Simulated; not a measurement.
Response to strain in ZrS2

Consider ZrS$_{2}$ in the CdI2 type structure (space group P-3m1, No. 164; a = 3.6348 Å, c = 5.7196 Å; layered, stacked along the Cartesian z axis). Axes: x lies along a and z along c of the hexagonal cell.

Strains are applied to the cell and any free atomic positions relax; under biaxial strain the out-of-plane vector relaxes too.

All numbers come from an electronic-structure code, PBE-D3(BJ), PAW, cutoff 420 eV, spin-orbit coupling left out.

| biaxial strain, plane normal [001], relaxed out of plane (%) | out-of-plane strain (%) |
|---|---|
| 0 | 0.00 |
| 0.5 | ? |
| 1 | -0.39 |
| 1.5 | -0.61 |
| 2 | -0.83 |
| 2.5 | -1.05 |
| 3 | -1.29 |

### Question
Fit ε⊥ = −νε + γε² (strains in %) to the rows shown and predict the withheld row.

### Answer
Least squares on the printed values gives ν = 0.38 (the biaxial Poisson response) and γ = -0.017 (largest residual 0.01 %); this predicts -0.19 %, and the run gives -0.19 %, in agreement.

Stability against distortions was not tested.
